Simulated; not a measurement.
Layer couplings of La

Some of 14 computed stackings. The model is E = E0 − Σ J_n ⟨s_i s_(i+n)⟩ a layer, n up to 3.

Method: PBE (plane waves to 420 eV, PAW). Spin–orbit coupling is left out.

| Hägg sequence | E − E(3C) (meV a layer) |
|---|---|
| --+-+ | +14 |
| --+-+-++ | +11 |
| ---+++ | -1 |
| -----+-+ | +10 |
| ----+-+ | +11 |
| -+ | +25 |
| --+--+-+ | +10 |
| ------++ | -2 |
| ---+-++ | +6 |

### Question
Fit the couplings to all stackings.

### Answer
J1 = +12, J2 = -8, J3 = +1 meV, rms error 0.9 meV a layer.
